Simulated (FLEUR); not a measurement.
```
CELL_PARAMETERS angstrom
      3.81706     0.00000     0.00000
      0.00000     3.81706     0.00000
      0.00000     0.00000     3.81706
ATOMIC_POSITIONS crystal
  Ir 0.00000 0.00000 0.00000
  Rh 0.00000 0.50000 0.50000
  Rh 0.50000 0.00000 0.50000
  Rh 0.50000 0.50000 0.00000
```

Method of the run: LDA (Perdew-Zunger), all-electron FLAPW (FLEUR), scalar-relativistic valence with spin-orbit coupling in second variation in FLEUR. The self-consistency loop stops once the density distance falls below 0.00001 me/bohr^3, or after 80 iterations at most.

The set-up and first iterations of a FLEUR log for IrRh3 (Pm-3m, 4 atoms in the cell):

```
      Welcome to FLEUR        (www.flapw.de)
      MaX-Release 8.1          (www.max-centre.eu)

 ========== k-point set info ==========
 Selected k-point list: default-1
 k-point list type: mesh
 6 x 6 x 6
 Number of k points: 44

 ------------Calculation Setup---------------------------
           1           2           4          11          22          44
 Number of basis functions:          526
 Iteration:     1   Distance:      22.69989281 me/bohr^3
 Iteration:     2   Distance:      18.14270262 me/bohr^3
 Iteration:     3   Distance:      10.54324182 me/bohr^3
 Iteration:     4   Distance:      13.62502456 me/bohr^3
 Iteration:     5   Distance:       5.54013148 me/bohr^3
```

**Question.** How does the run end?

**Answer.** The run ended unconverged after 80 iterations. The density distance stalled near 0.00003 me/bohr^3, above the threshold of 0.00001, and "Run finished successfully" only means that the program ended normally. The energy had come within 0.01 eV of its last value by iteration 10, so only the strict density criterion was missed. The log goes on:

```
   [... 71 lines left out ...]
 Iteration:    77   Distance:       0.00007268 me/bohr^3
 Iteration:    78   Distance:       0.00004204 me/bohr^3
 Iteration:    79   Distance:       0.00003121 me/bohr^3
 Iteration:    80   Distance:       0.00003119 me/bohr^3
 Run finished successfully
 Stop message:
   all done

[file out, last iteration]
             iter=     80
[...]
          total density-effective poten   -5.4758825410E+04
          total charge density-energy d   -7.4207901786E+02
 Updated energy parameters for spin:           1
[...]
 fermi energy and band-weighting factors:
   [... 20 lines left out ...]

[...]
FERMIE:
          first approx. to ef    (T=0)  :   0.558084 htr   (energy of the highest occ. eigenvalue)
          number of occ. states  (T=0)  :       2633
          first approx. to seigv (T=0)  : -25.697454 htr
          sum of weights of occ. states :  60.009259
          sum of semicore charge        :   0.000000 e
FERHIS:  Fermi-Energy by histogram:
          bandgap                     :   0.000000 htr
          charge neutrality (T=0)     :   0.018519    (zero if the highest occ. eigenvalue is "entirely" occupied)
     EF_NEWTON:  Adjust Fermi-Energy by Newton-Method.
   [... lines left out ...]
 Direct bandgap for spin            1 :    1.0004477458888328E-002  Htr
 ---->    free energy=                    -32190.2771029834 htr
   [... lines left out ...]
                       FX_TOT= 0.000000 FY_TOT= 0.000000 FZ_TOT= 0.000000
 TOTAL FORCE FOR ATOM TYPE=  3  X=  3.607   Y=  3.607   Z=  0.000
                       FX_TOT= 0.000000 FY_TOT= 0.000000 FZ_TOT= 0.000000
No new postions, force convergence required= 0.00001; max force distance= 0.00000
---->    distance of charge densities for spin  1                 it=   80:     0.000031 me/bohr**3
GENERALIZED ANDERSON MIXING: alpha=   0.05000 History-length=7
     ******* it= 80  is completed********
```

The starting cell comes from a database of computed structures (which also holds hypothetical and non-ambient phases and stackings), without a prior relaxation at this level. Values depend on the basis (sphere radii, cutoffs, local orbitals), which need not be converged.

The run was DFT, LDA (Perdew-Zunger), all-electron FLAPW (FLEUR), scalar-relativistic valence with spin-orbit coupling in second variation. Main settings of its input:

| setting | value |
|---|---|
| Kmax | 4.3 1/bohr |
| GmaxXC | 12.9 1/bohr |
| xcFunctional | pz |
| jspins | 1 |
| l_soc | T |
| mode | hist |
| fermiSmearingEnergy | 0.00367493 Htr |
| mesh (inpgen div1-3) | 6 6 6 |
| inpgen gamma flag | true |
| Gmax | 12.9 1/bohr |
| numbands | 0 |
| maxIterBroyd | 25 |
